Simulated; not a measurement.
The structure below was relaxed with PBEsol, no spin-orbit coupling.

```
CuSnO3
1.0
    3.99141     0.00000     0.00000
    0.00000     3.99141     0.00000
    0.00000     0.00000     3.99141
Cu Sn O
1 1 3
Direct
  0.00000   0.00000   0.00000
  0.50000   0.50000   0.50000
  0.00000   0.50000   0.50000
  0.50000   0.50000   0.00000
  0.50000   0.00000   0.50000
```

**Question.** Find the space group and the Wyckoff positions.

**Answer.** Space group Pm-3m (No. 221); a = b = c = 3.991 Å, α = β = γ = 90.00°

```tsv
atom	site	symmetry	x	y	z
Cu	1a	m-3m	0.0000	0.0000	0.0000
Sn	1b	m-3m	0.5000	0.5000	0.5000
O	3c	4/mm.m	0.0000	0.5000	0.5000
```

**Question.** Describe the coordination.

**Answer.** The crystal has 5 atoms in its conventional cell. Lattice parameters: a = b = c = 3.991 Å, α = β = γ = 90.00°. Cu sits in a cage of 12 O at 2.822 Å (cuboctahedral), too far away to count as bonded by the rule below. Sn has 6 O at 1.996 Å (octahedral). O sees 2 Sn at 1.996 Å (linear). (Neighbours: up to the widest gap in distance over summed covalent radii, below 1.35, at either atom; cation-cation and far metal-metal contacts left out.)

A substituted structure can be a hypothetical phase: it was relaxed in the symmetry of its start and not tested for stability. No Hubbard U is applied, and the spin state is the run's own (CuSnO3 without spin polarisation); correlation may make the real material an antiferromagnetic insulator.
